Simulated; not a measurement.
C on the In site in bixbyite In2O3. Computed with PBE, PAW (plane waves to 420 eV).

The input as run:

Input:
```yaml
crystal:
  lattice:
    - [10.28967323, 0.0, 0.0]
    - [0.0, 10.28967323, 0.0]
    - [0.0, 0.0, 10.28967323]
  atoms:
    - { symbol: In, position: [-0.0008166803, 0.2444791717, 0.4644520997] }
    - { symbol: In, position: [-0.0046977631, 0.2470225821, 0.9678932574] }
    - { symbol: In, position: [-0.0004881559, 0.75069418, 0.0336464126] }
    - { symbol: In, position: [0.0005299162, 0.7506936993, 0.5339130267] }
    - { symbol: In, position: [0.0346152168, 0.0004326619, 0.7500690308] }
    - { symbol: In, position: [0.0297743517, 0.504160565, 0.2501161071] }
    - { symbol: In, position: [0.2557368087, 0.0347114588, 0.5006021414] }
    - { symbol: C, position: [0.2442994094, 0.24890742, 0.2505577945] }
    - { symbol: In, position: [0.2502505558, 0.2492516743, 0.7503771822] }
    - { symbol: In, position: [0.255405268, 0.4681795541, 0.0007951314] }
    - { symbol: In, position: [0.2542686497, 0.5329230822, 0.4961391992] }
    - { symbol: In, position: [0.2507412257, 0.7495393269, 0.249941684] }
    - { symbol: In, position: [0.2497917098, 0.7497971939, 0.7508249369] }
    - { symbol: In, position: [0.2532759836, 0.9639834787, 0.0043140676] }
    - { symbol: In, position: [0.4690675629, 0.0043445754, 0.2525624549] }
    - { symbol: In, position: [0.4668624439, 0.5000614396, 0.7504918673] }
    - { symbol: In, position: [0.4984840141, 0.2444372838, 0.0329866647] }
    - { symbol: In, position: [0.4958713177, 0.2475180839, 0.5305725229] }
    - { symbol: In, position: [0.5004250239, 0.7496030455, 0.4654884871] }
    - { symbol: In, position: [0.5003766295, 0.7492208456, 0.9660148964] }
    - { symbol: In, position: [0.5344467122, -0.0004011467, 0.7494922887] }
    - { symbol: In, position: [0.5295332823, 0.5015449085, 0.2464069591] }
    - { symbol: In, position: [0.7502212514, 0.0340446555, 0.00082542] }
    - { symbol: In, position: [0.7496585088, 0.2507358771, 0.2503269628] }
    - { symbol: In, position: [0.7494211076, 0.2506351187, 0.7498370773] }
    - { symbol: In, position: [0.7505902098, 0.4662727068, 0.500632101] }
    - { symbol: In, position: [0.7491818614, 0.5340973811, -0.0001961569] }
    - { symbol: In, position: [0.750867269, 0.750104922, 0.2500432642] }
    - { symbol: In, position: [0.7498166705, 0.749275039, 0.7504537156] }
    - { symbol: In, position: [0.7495055212, 0.9654228764, 0.4999393739] }
    - { symbol: In, position: [0.9664304095, -0.0011187465, 0.2442845202] }
    - { symbol: In, position: [0.9660231209, 0.5008582046, 0.7501201507] }
    - { symbol: O, position: [0.1095230888, 0.1547092214, 0.6179657392] }
    - { symbol: O, position: [0.1144369307, 0.3427210686, 0.1206019816] }
    - { symbol: O, position: [0.1099708869, 0.6551923126, 0.3819632009] }
    - { symbol: O, position: [0.1109064434, 0.8460932243, 0.8823166173] }
    - { symbol: O, position: [0.1208895811, 0.1142842209, 0.3481454159] }
    - { symbol: O, position: [0.1167886317, 0.3896199784, 0.8458401287] }
    - { symbol: O, position: [0.1168466295, 0.6101257809, 0.6540690507] }
    - { symbol: O, position: [0.1179661176, 0.8903485862, 0.1549795526] }
    - { symbol: O, position: [0.1540273345, 0.1173656425, 0.8904089074] }
    - { symbol: O, position: [0.1579937215, 0.3811363196, 0.3942153212] }
    - { symbol: O, position: [0.1541373612, 0.6174938271, 0.111069283] }
    - { symbol: O, position: [0.155271327, 0.8828275265, 0.6104358661] }
    - { symbol: O, position: [0.3459861745, 0.122309354, 0.1136628632] }
    - { symbol: O, position: [0.3447662965, 0.3825347355, 0.6098021404] }
    - { symbol: O, position: [0.3453024913, 0.6177285417, 0.8905578425] }
    - { symbol: O, position: [0.3451872105, 0.8831268168, 0.3893003684] }
    - { symbol: O, position: [0.3832722273, 0.1101242176, 0.6546042295] }
    - { symbol: O, position: [0.3858140648, 0.394068989, 0.1563866134] }
    - { symbol: O, position: [0.38270016, 0.6097227537, 0.3460937142] }
    - { symbol: O, position: [0.3820636797, 0.8904765353, 0.845732021] }
    - { symbol: O, position: [0.3938796371, 0.1573823304, 0.3853207488] }
    - { symbol: O, position: [0.3902563179, 0.3460007022, 0.881961662] }
    - { symbol: O, position: [0.389511968, 0.6540119716, 0.6182697505] }
    - { symbol: O, position: [0.3889079791, 0.8456383696, 0.1178832577] }
    - { symbol: O, position: [0.6097885115, 0.1539786958, 0.881935124] }
    - { symbol: O, position: [0.609887103, 0.3447715758, 0.3827273376] }
    - { symbol: O, position: [0.6100089028, 0.6553228262, 0.1173973455] }
    - { symbol: O, position: [0.6102902245, 0.8455409671, 0.6167098698] }
    - { symbol: O, position: [0.6180109419, 0.110923271, 0.1540965648] }
    - { symbol: O, position: [0.6168458238, 0.3901684269, 0.6546422031] }
    - { symbol: O, position: [0.6182020413, 0.6096674478, 0.8455074702] }
    - { symbol: O, position: [0.6171152332, 0.8903353016, 0.3450838429] }
    - { symbol: O, position: [0.6543727741, 0.1171234607, 0.6095539409] }
    - { symbol: O, position: [0.654417991, 0.3816274272, 0.109921323] }
    - { symbol: O, position: [0.6553135977, 0.6176496909, 0.3900628856] }
    - { symbol: O, position: [0.6551312222, 0.8826642973, 0.8902833274] }
    - { symbol: O, position: [0.8448052216, 0.1174364184, 0.3891861662] }
    - { symbol: O, position: [0.8460447607, 0.3817488934, 0.8896351237] }
    - { symbol: O, position: [0.8455408, 0.618444915, 0.6101476414] }
    - { symbol: O, position: [0.846287926, 0.8824605471, 0.1106317761] }
    - { symbol: O, position: [0.8816875182, 0.1098160999, 0.8455998693] }
    - { symbol: O, position: [0.8830783618, 0.3892165144, 0.3452047506] }
    - { symbol: O, position: [0.8827587406, 0.610739123, 0.1551786132] }
    - { symbol: O, position: [0.8832148103, 0.890074161, 0.6545129212] }
    - { symbol: O, position: [0.8895011432, 0.15399727, 0.1169101839] }
    - { symbol: O, position: [0.8892463373, 0.3447546378, 0.6176829019] }
    - { symbol: O, position: [0.8896564682, 0.653975002, 0.8817306993] }
    - { symbol: O, position: [0.8897071649, 0.8448104522, 0.3829724804] }
  host:
    repeats: [1, 1, 1]
    atoms:
      - { symbol: In, position: [0.0, 0.25, 0.4661418] }
      - { symbol: In, position: [0.0, 0.25, 0.9661418] }
      - { symbol: In, position: [0.0, 0.75, 0.0338582] }
      - { symbol: In, position: [0.0, 0.75, 0.5338582] }
      - { symbol: In, position: [0.0338582, 0.0, 0.75] }
      - { symbol: In, position: [0.0338582, 0.5, 0.25] }
      - { symbol: In, position: [0.25, 0.0338582, 0.5] }
      - { symbol: In, position: [0.25, 0.25, 0.25] }
      - { symbol: In, position: [0.25, 0.25, 0.75] }
      - { symbol: In, position: [0.25, 0.4661418, 0.0] }
      - { symbol: In, position: [0.25, 0.5338582, 0.5] }
      - { symbol: In, position: [0.25, 0.75, 0.25] }
      - { symbol: In, position: [0.25, 0.75, 0.75] }
      - { symbol: In, position: [0.25, 0.9661418, 0.0] }
      - { symbol: In, position: [0.4661418, 0.0, 0.25] }
      - { symbol: In, position: [0.4661418, 0.5, 0.75] }
      - { symbol: In, position: [0.5, 0.25, 0.0338582] }
      - { symbol: In, position: [0.5, 0.25, 0.5338582] }
      - { symbol: In, position: [0.5, 0.75, 0.4661418] }
      - { symbol: In, position: [0.5, 0.75, 0.9661418] }
      - { symbol: In, position: [0.5338582, 0.0, 0.75] }
      - { symbol: In, position: [0.5338582, 0.5, 0.25] }
      - { symbol: In, position: [0.75, 0.0338582, 0.0] }
      - { symbol: In, position: [0.75, 0.25, 0.25] }
      - { symbol: In, position: [0.75, 0.25, 0.75] }
      - { symbol: In, position: [0.75, 0.4661418, 0.5] }
      - { symbol: In, position: [0.75, 0.5338582, 0.0] }
      - { symbol: In, position: [0.75, 0.75, 0.25] }
      - { symbol: In, position: [0.75, 0.75, 0.75] }
      - { symbol: In, position: [0.75, 0.9661418, 0.5] }
      - { symbol: In, position: [0.9661418, 0.0, 0.25] }
      - { symbol: In, position: [0.9661418, 0.5, 0.75] }
      - { symbol: O, position: [0.1102848, 0.1545138, 0.6175828] }
      - { symbol: O, position: [0.1102848, 0.3454862, 0.1175828] }
      - { symbol: O, position: [0.1102848, 0.6545138, 0.3824172] }
      - { symbol: O, position: [0.1102848, 0.8454862, 0.8824172] }
      - { symbol: O, position: [0.1175828, 0.1102848, 0.3454862] }
      - { symbol: O, position: [0.1175828, 0.3897152, 0.8454862] }
      - { symbol: O, position: [0.1175828, 0.6102848, 0.6545138] }
      - { symbol: O, position: [0.1175828, 0.8897152, 0.1545138] }
      - { symbol: O, position: [0.1545138, 0.1175828, 0.8897152] }
      - { symbol: O, position: [0.1545138, 0.3824172, 0.3897152] }
      - { symbol: O, position: [0.1545138, 0.6175828, 0.1102848] }
      - { symbol: O, position: [0.1545138, 0.8824172, 0.6102848] }
      - { symbol: O, position: [0.3454862, 0.1175828, 0.1102848] }
      - { symbol: O, position: [0.3454862, 0.3824172, 0.6102848] }
      - { symbol: O, position: [0.3454862, 0.6175828, 0.8897152] }
      - { symbol: O, position: [0.3454862, 0.8824172, 0.3897152] }
      - { symbol: O, position: [0.3824172, 0.1102848, 0.6545138] }
      - { symbol: O, position: [0.3824172, 0.3897152, 0.1545138] }
      - { symbol: O, position: [0.3824172, 0.6102848, 0.3454862] }
      - { symbol: O, position: [0.3824172, 0.8897152, 0.8454862] }
      - { symbol: O, position: [0.3897152, 0.1545138, 0.3824172] }
      - { symbol: O, position: [0.3897152, 0.3454862, 0.8824172] }
      - { symbol: O, position: [0.3897152, 0.6545138, 0.6175828] }
      - { symbol: O, position: [0.3897152, 0.8454862, 0.1175828] }
      - { symbol: O, position: [0.6102848, 0.1545138, 0.8824172] }
      - { symbol: O, position: [0.6102848, 0.3454862, 0.3824172] }
      - { symbol: O, position: [0.6102848, 0.6545138, 0.1175828] }
      - { symbol: O, position: [0.6102848, 0.8454862, 0.6175828] }
      - { symbol: O, position: [0.6175828, 0.1102848, 0.1545138] }
      - { symbol: O, position: [0.6175828, 0.3897152, 0.6545138] }
      - { symbol: O, position: [0.6175828, 0.6102848, 0.8454862] }
      - { symbol: O, position: [0.6175828, 0.8897152, 0.3454862] }
      - { symbol: O, position: [0.6545138, 0.1175828, 0.6102848] }
      - { symbol: O, position: [0.6545138, 0.3824172, 0.1102848] }
      - { symbol: O, position: [0.6545138, 0.6175828, 0.3897152] }
      - { symbol: O, position: [0.6545138, 0.8824172, 0.8897152] }
      - { symbol: O, position: [0.8454862, 0.1175828, 0.3897152] }
      - { symbol: O, position: [0.8454862, 0.3824172, 0.8897152] }
      - { symbol: O, position: [0.8454862, 0.6175828, 0.6102848] }
      - { symbol: O, position: [0.8454862, 0.8824172, 0.1102848] }
      - { symbol: O, position: [0.8824172, 0.1102848, 0.8454862] }
      - { symbol: O, position: [0.8824172, 0.3897152, 0.3454862] }
      - { symbol: O, position: [0.8824172, 0.6102848, 0.1545138] }
      - { symbol: O, position: [0.8824172, 0.8897152, 0.6545138] }
      - { symbol: O, position: [0.8897152, 0.1545138, 0.1175828] }
      - { symbol: O, position: [0.8897152, 0.3454862, 0.6175828] }
      - { symbol: O, position: [0.8897152, 0.6545138, 0.8824172] }
      - { symbol: O, position: [0.8897152, 0.8454862, 0.3824172] }
basis:
  ecutwfc: 420
  ecutrho_ratio: 4
  xc_grid: 2
kpoints:
  mp_grid: { grid: [2, 2, 2] }
hamiltonian:
  xc: pbe
  dispersion: none
  pseudopotentials: { kind: paw }
total_charge: 1
scf:
  n_extra_bands: 27
  occupations: { method: fermi_dirac, width: 0.01 }
relax:
  f_tol: 0.02
  max_steps: 90
checkpoint:
  write: qp1m0.run
  write_every: 1000
output:
  forces: true
  charged_corrections:
    epsilon: 5.016
    static_epsilon: 12.069
    defect_position: [0.25, 0.25, 0.25]
```

Program output, shortened and rounded:

```
Relaxation: its limit of steps is 90 (relax.max_steps)
WARN dft: RAYON_NUM_THREADS=8 ignored (pool sized by the plan → 8); use --threads N
Pseudopotentials: kind: paw
Pseudopotential: In, paw, valence charge 13
Pseudopotential: C, paw, valence charge 4
Pseudopotential: O, paw, valence charge 6
Functional definition: PBE
Crystal: 80 atoms, lattice volume = 1089.444 Å³
Basis set: ecut = 420 eV, 21247 PW (Γ), exchange–correlation on 144×144×144 points (8 copies of the dense FFT grid, shifted against one another)
Bands: 374, of which v1, the nominal top of the filled ones, is band 347 counted from 1 (346 counted from 0)
Symmetry: 1 space group operations
Space group: P1 (ITA 1), of the structure as read, at distance tolerance 1.0e-4 Å
k-points: 8
Initial density: superposition of atomic densities (neutral atoms scaled as one to the charged cell's electrons …
Initial wavefunctions: pseudopotential atomic-orbital guess
Eigensolver: davidson
Functional: x = pbe(κ = 0.804, μ = 0.219515), c = pbe(β = 0.066725)
SCF iter   1: F=—  HF=-201024.520025 eV  |F-HF|=—  |Δ(HF+E_count)|=         —  Δρ=1.21e-2  dr2=3.43e0  ethr=1.77e-3  ⟨swp⟩=6.0  Hψ=11323  notcnv=0
all-band conjugate gradients solve this SCF's bands
preconditioner: auto → Resta (q_TF=auto, 2.531 Å⁻¹)
SCF iter   2: F=—  HF=-201024.073225 eV  |F-HF|=—  |Δ(HF+E_count)|=   4.47e-1  Δρ=1.10e-2  dr2=1.60e0  ethr=4.95e-4  ⟨swp⟩=2.0  Hψ=4907  notcnv=0  defer=165
preconditioner: auto → LDOS
SCF iter   3: F=—  HF=-201024.004979 eV  |F-HF|=—  |Δ(HF+E_count)|=   6.82e-2  Δρ=4.70e-3  dr2=6.14e-1  ethr=2.31e-4  ⟨swp⟩=2.0  Hψ=6160  notcnv=0  defer=160
SCF iter   4: F=—  HF=-201023.940558 eV  |F-HF|=—  |Δ(HF+E_count)|=   6.44e-2  Δρ=1.66e-3  dr2=5.78e-2  ethr=8.84e-5  ⟨swp⟩=2.0  Hψ=3045  notcnv=0  defer=160
SCF iter   5: F=—  HF=-201023.936406 eV  |F-HF|=—  |Δ(HF+E_count)|=   4.15e-3  Δρ=1.72e-3  dr2=5.81e-2  ethr=8.33e-6  ⟨swp⟩=2.5  Hψ=4049  notcnv=0  defer=160
SCF iter   6: F=—  HF=-201023.936615 eV  |F-HF|=—  |Δ(HF+E_count)|=   2.09e-4  Δρ=1.22e-3  dr2=4.26e-2  ethr=8.33e-6  ⟨swp⟩=2.2  Hψ=3142  notcnv=0  defer=160
SCF iter   7: F=—  HF=-201023.933853 eV  |F-HF|=—  |Δ(HF+E_count)|=   2.76e-3  Δρ=6.73e-4  dr2=9.97e-3  ethr=6.13e-6  ⟨swp⟩=2.0  Hψ=2868  notcnv=0  defer=160
[...]
  atom  51  O      0.00138586    -0.00588719     0.00238703
  atom  52  O      0.00144313    -0.00104262     0.00013958
  atom  53  O      0.00149408     0.00205561     0.00044922
  atom  54  O      0.00201572    -0.00189739    -0.00216434
  atom  55  O     -0.00035742    -0.00069329    -0.00034380
  atom  56  O      0.00094853    -0.00262014     0.00170023
  atom  57  O     -0.00115681     0.00004334     0.00075877
  atom  58  O      0.00370722    -0.00051594    -0.00280404
  atom  59  O      0.00160464    -0.00269444    -0.00204321
  atom  60  O     -0.00153854    -0.00058236     0.00064409
  atom  61  O      0.00141650     0.00126948    -0.00028362
  atom  62  O     -0.00135336    -0.00002626    -0.00041530
  atom  63  O      0.00093130     0.00099766     0.00142389
  atom  64  O      0.00208292    -0.00015341    -0.00009164
  atom  65  O      0.00055756     0.00022308     0.00127866
  atom  66  O      0.00001602     0.00113739    -0.00075568
  atom  67  O     -0.00293331     0.00068871    -0.00040516
  atom  68  O      0.00011572     0.00076642    -0.00119474
  atom  69  O     -0.00070321     0.00256472     0.00016376
  atom  70  O     -0.00026003     0.00143229     0.00107852
  atom  71  O     -0.00041351    -0.00206162    -0.00229117
  atom  72  O     -0.00404060    -0.00174440    -0.00578986
  atom  73  O     -0.00030976     0.00114899     0.00008594
  atom  74  O     -0.00151706     0.00053161     0.00101083
  atom  75  O      0.00094870    -0.00072096     0.00329401
  atom  76  O     -0.00155734    -0.00061193     0.00117449
  atom  77  O      0.00370288    -0.00213100     0.00173735
  atom  78  O      0.00197500    -0.00159383    -0.00158503
  atom  79  O     -0.00279547    -0.00110412    -0.00248977
  atom  80  O      0.00121037    -0.00069869    -0.00029965
  max |Σ_I F_I| component: 1.71e-5 eV/Å
--- Charged-cell corrections in eV (Makov–Payne, q = +1.000 e, ε = 12.069) ---
  F (periodic)     = -201033.023148  (uncorrected; the corrections below are reported, never added to it)
  E_corr1          = +0.164495  (monopole, q²α_M/2εL)
  F Makov-Payne    = -201032.858653  (F + E_corr1; no measured alignment; for a localised charge, not one spread in a band: unchecked)
  no potential alignment in this run, which stands beside a crystal …
--- Band table (eV; the first three rows and the last of 8) ---
--- Relaxed structure (17 steps of the walk, 15 accepted, 0 SCFs on fresh bases) ---
  F+E_penalty+E_count = -201033.02314794 eV   max|allowed force component| = 1.423e-2 eV/Å
  atoms:
    - { symbol: In, position: [-0.013511, 0.249266, 0.482147] }
    - { symbol: In, position: [-0.001495, 0.242701, 0.961955] }
    - { symbol: In, position: [0.000107, 0.750925, 0.032778] }
    - { symbol: In, position: [0.000717, 0.749166, 0.535657] }
    - { symbol: In, position: [0.034626, -0.002223, 0.748686] }
    - { symbol: In, position: [0.023920, 0.511435, 0.253842] }
    - { symbol: In, position: [0.269388, 0.031115, 0.509918] }
    - { symbol: C, position: [0.134703, 0.266143, 0.261167] }
    - { symbol: In, position: [0.252556, 0.252205, 0.753324] }
    - { symbol: In, position: [0.263782, 0.470141, 0.002524] }
    - { symbol: In, position: [0.259112, 0.540668, 0.505189] }
    - { symbol: In, position: [0.252740, 0.745007, 0.248794] }
    - { symbol: In, position: [0.252866, 0.751923, 0.752010] }
    - { symbol: In, position: [0.254719, 0.966777, -0.000857] }
    - { symbol: In, position: [0.461622, 0.006083, 0.247624] }
    - { symbol: In, position: [0.468066, 0.501463, 0.750040] }
    - { symbol: In, position: [0.496583, 0.251170, 0.038516] }
    - { symbol: In, position: [0.502347, 0.248813, 0.530801] }
    - { symbol: In, position: [0.501896, 0.753124, 0.464774] }
    - { symbol: In, position: [0.501452, 0.751311, 0.966476] }
    - { symbol: In, position: [0.537824, 0.001835, 0.752896] }
    - { symbol: In, position: [0.534577, 0.499494, 0.248037] }
    - { symbol: In, position: [0.746450, 0.036076, 0.000527] }
    - { symbol: In, position: [0.751640, 0.251697, 0.249644] }
    - { symbol: In, position: [0.746629, 0.252150, 0.754264] }
    - { symbol: In, position: [0.746642, 0.471330, 0.503284] }
    - { symbol: In, position: [0.748244, 0.534266, -6.80134e-05] }
    - { symbol: In, position: [0.745978, 0.753802, 0.248555] }
    - { symbol: In, position: [0.750027, 0.751120, 0.750031] }
    - { symbol: In, position: [0.750816, 0.965529, 0.499157] }
    - { symbol: In, position: [0.963373, -0.003226, 0.240889] }
    - { symbol: In, position: [0.969030, 0.502916, 0.758174] }
    - { symbol: O, position: [0.115945, 0.151370, 0.604295] }
    - { symbol: O, position: [0.111394, 0.319545, 0.148582] }
    - { symbol: O, position: [0.112815, 0.641438, 0.389440] }
    - { symbol: O, position: [0.112623, 0.846673, 0.884766] }
    - { symbol: O, position: [0.128170, 0.145042, 0.285140] }
    - { symbol: O, position: [0.118874, 0.389948, 0.865555] }
    - { symbol: O, position: [0.120239, 0.609122, 0.658760] }
    - { symbol: O, position: [0.116909, 0.885257, 0.158942] }
    - { symbol: O, position: [0.152885, 0.117265, 0.883368] }
    - { symbol: O, position: [0.149043, 0.347789, 0.359779] }
    - { symbol: O, position: [0.149291, 0.607578, 0.112945] }
    - { symbol: O, position: [0.157362, 0.882719, 0.610295] }
    - { symbol: O, position: [0.361027, 0.107355, 0.094777] }
    - { symbol: O, position: [0.338169, 0.382071, 0.604358] }
    - { symbol: O, position: [0.347432, 0.620636, 0.888621] }
    - { symbol: O, position: [0.341315, 0.876399, 0.389396] }
    - { symbol: O, position: [0.386377, 0.114877, 0.665562] }
    - { symbol: O, position: [0.391199, 0.400927, 0.142761] }
    - { symbol: O, position: [0.382638, 0.607714, 0.347997] }
    - { symbol: O, position: [0.385269, 0.889215, 0.843626] }
    - { symbol: O, position: [0.399815, 0.139045, 0.394753] }
    - { symbol: O, position: [0.393175, 0.347534, 0.875950] }
    - { symbol: O, position: [0.394530, 0.657072, 0.619503] }
    - { symbol: O, position: [0.387334, 0.837876, 0.118397] }
    - { symbol: O, position: [0.611408, 0.157369, 0.884963] }
    - { symbol: O, position: [0.615807, 0.347047, 0.383242] }
    - { symbol: O, position: [0.611684, 0.656155, 0.116758] }
    - { symbol: O, position: [0.612044, 0.847456, 0.617297] }
    - { symbol: O, position: [0.624014, 0.111701, 0.159483] }
    - { symbol: O, position: [0.615138, 0.389828, 0.653254] }
    - { symbol: O, position: [0.619588, 0.610674, 0.844719] }
    - { symbol: O, position: [0.617452, 0.892844, 0.344777] }
    - { symbol: O, position: [0.660477, 0.119031, 0.609795] }
    - { symbol: O, position: [0.661407, 0.382857, 0.112271] }
    - { symbol: O, position: [0.654145, 0.619755, 0.389165] }
    - { symbol: O, position: [0.656055, 0.883033, 0.889733] }
    - { symbol: O, position: [0.860236, 0.114394, 0.388054] }
    - { symbol: O, position: [0.847956, 0.382473, 0.892647] }
    - { symbol: O, position: [0.847696, 0.618007, 0.612400] }
    - { symbol: O, position: [0.844382, 0.883142, 0.106938] }
    - { symbol: O, position: [0.881915, 0.108462, 0.842240] }
    - { symbol: O, position: [0.886916, 0.391149, 0.353235] }
    - { symbol: O, position: [0.879428, 0.614298, 0.154536] }
    - { symbol: O, position: [0.884656, 0.888811, 0.652845] }
    - { symbol: O, position: [0.890766, 0.155897, 0.115054] }
    - { symbol: O, position: [0.888926, 0.350352, 0.626991] }
    - { symbol: O, position: [0.890003, 0.655973, 0.883748] }
    - { symbol: O, position: [0.893433, 0.844343, 0.380359] }
```
